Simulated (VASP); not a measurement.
# Mg2Si: energy against volume

Mg2Si (antifluorite, Fm-3m, 20.348 Å³/atom and stress up to 0.01 GPa in the relaxed cell, cube axes along x, y and z) under an equal strain ε along all three axes. LDA in VASP (plane waves, PAW), 480 eV, 8×8×8 Γ-centred mesh, Gaussian smearing 0.05 eV; ions are relaxed, or left where forces stay under 0.02 eV/Å, within the symmetry of each cell.

Here V stands for volume and E for E less E0.

| volume (Å³/atom) | E less E0 (meV/atom) | pressure (GPa) |
|---|---|---|
| 18.5714 | ? | ? |
| 19.1517 | 14.66 | 4.11 |
| 19.4463 | 8.13 | 2.98 |
| 19.7440 | 3.56 | 1.92 |
| 20.0446 | 0.88 | 0.92 |
| 20.3483 | 0.00 | -0.01 |
| 20.6551 | 0.84 | -0.88 |
| 20.9649 | 3.33 | -1.70 |
| 21.2778 | 7.39 | -2.47 |
| 21.5938 | 12.95 | -3.18 |

Task: Using the third-order Birch-Murnaghan form, a cubic in V^(-2/3), estimate the missing E at V = 18.5714 from the other rows, showing the fit.

Result: With u = V^(-2/3) - 0.134, the rows have u = 0.005700, 0.004285, 0.002892, 0.001519, 0.000168, -0.001164, -0.002476, -0.003769, -0.005042. Least squares gives E = 0.013 - 155.3·u + 478123·u² - 2326·u³. Residuals (row less fit): -0.002, 0.004, -0.003, 0.000, 0.000, -0.002, 0.001, 0.000, -0.001; standard error 0.002 (degrees of freedom: 5). Its minimum lies at u = 0.000162, so V0 = (0.134162)^(-3/2) = 20.35. There d²E/du² = 956200 and d³E/du³ = -13960, so B0 = (4/9) × 20.35^(-7/3) × 956200 × 0.160218 = 60.2 GPa (the last factor turns the table's units into GPa), and B0' = 4 + (2/3) × 0.134162 × (-13960)/956200 = 4.0. B0' rests on the cubic coefficient alone and has a standard error well under 0.1 from these residuals. At the withheld row, u = 0.008595, so E = 0.013 - 155.3 × 0.008595 + 478123 × 0.008595² - 2326 × 0.008595³ = 33.998 meV/atom. The calculation gives 33.97 meV/atom, 0.028 meV/atom below the prediction (0.1 % of the range of E in the table). The row lies outside the fitted rows, so this is an extrapolation. The scatter of the fitted rows lies at the last printed digit.

This level leaves no gap over 0.05 eV at strain -3.00, -2.00, -1.50 %. Other structures, which can take over under pressure, weren't tried. The same form fitted to the pressure column gives B0' = 4.0; series where the two differ by over 0.4 aren't shown. Rows are the converged runs of the series near zero and its far end, less any whose ions stayed unrelaxed beside relaxed ones; series whose fitted rows scatter by over a few per cent of the range, as at a crossing or softening among them, aren't shown in this form.
